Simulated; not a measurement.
A 64-atom cell of C vacancy + 1 H in 3C silicon carbide, charge +1, off equilibrium (a step of a relaxation). The numbers are results of PBE, PAW (plane waves to 420 eV), not measurements. 2×2×2 shifted k-points, no spin polarisation. The relaxation began from host sites, with small random moves. Other starts of this defect can end lower.

```
64
Lattice="8.760 0.000 0.000 0.000 0.000 -8.760 0.000 8.760 0.000" Properties=species:S:1:pos:R:3 pbc="T T T"
Si    -0.017    -0.044    -0.037
Si     0.044     2.176    -2.152
Si     2.201     2.180    -0.058
Si     2.138     0.000    -2.220
C      1.121     1.051    -3.253
C      3.262     1.096    -1.040
C      3.241     3.252    -3.309
Si     0.040     4.418    -0.023
Si    -0.040     6.555    -2.232
Si     2.143     6.584    -0.035
Si     2.229     4.424    -2.177
C      1.091     7.670    -1.101
C      1.044     5.444    -3.289
C      3.236     5.502    -1.117
C      3.289     7.673    -3.285
Si    -0.004    -0.001    -4.372
Si    -0.026     2.149    -6.605
Si     2.180     2.131    -4.388
Si     2.182     0.004    -6.571
C      1.095     3.281    -5.483
C      1.079     1.137    -7.705
C      3.277     1.096    -5.470
C      3.272     3.227    -7.671
Si    -0.013     4.428    -4.346
Si    -0.007     6.574    -6.574
Si     2.196     6.563    -4.379
Si     2.154     4.410    -6.533
C      1.088     7.660    -5.478
C      1.154     5.466    -7.671
C      3.279     5.469    -5.476
C      3.284     7.664    -7.674
Si     4.377     0.003     0.008
Si     4.353     2.230    -2.225
Si     6.542     2.140    -0.018
Si     6.562     0.001    -2.195
C      5.466     3.284    -1.096
C      5.482     1.100    -3.289
C      7.702     1.089    -1.142
C      7.675     3.233    -3.314
Si     4.428     4.405     0.025
Si     4.380     6.576    -2.197
Si     6.563     6.565     0.001
Si     6.539     4.413    -2.230
C      5.481     7.671    -1.093
C      5.474     5.481    -3.278
C      7.715     5.444    -1.107
C      7.672     7.659    -3.284
Si     4.383     0.000    -4.388
Si     4.374     2.194    -6.565
Si     6.563     2.195    -4.382
Si     6.573    -0.001    -6.562
C      5.483     3.284    -5.470
C      5.470     1.102    -7.663
C      7.661     1.092    -5.468
C      7.688     3.339    -7.677
Si     4.388     4.384    -4.382
Si     4.381     6.562    -6.573
Si     6.572     6.563    -4.375
Si     6.564     4.381    -6.577
C      5.484     7.664    -5.474
C      5.480     5.476    -7.658
C      7.660     5.468    -5.473
C      7.670     7.663    -7.672
H      0.824     3.003    -1.427
```

**Question.** Which atoms (counted from 1) feel the largest forces, and how much energy is released by the end of this relaxation?

**Answer.** 
| atom | Fx | Fy | Fz | size (eV/Å) |
|---|---|---|---|---|
| Si2 | -3.86 | -3.16 | -4.31 | 6.59 |
| Si3 | 1.06 | 1.11 | 2.76 | 3.16 |
| Si24 | -0.30 | -2.32 | -1.43 | 2.74 |
| C6 | 0.04 | -0.03 | -2.60 | 2.60 |
| Si4 | 1.70 | -0.82 | 1.27 | 2.28 |
| Si43 | 1.03 | -1.72 | 0.82 | 2.16 |
Relaxation lowers the energy by 2.35 eV.
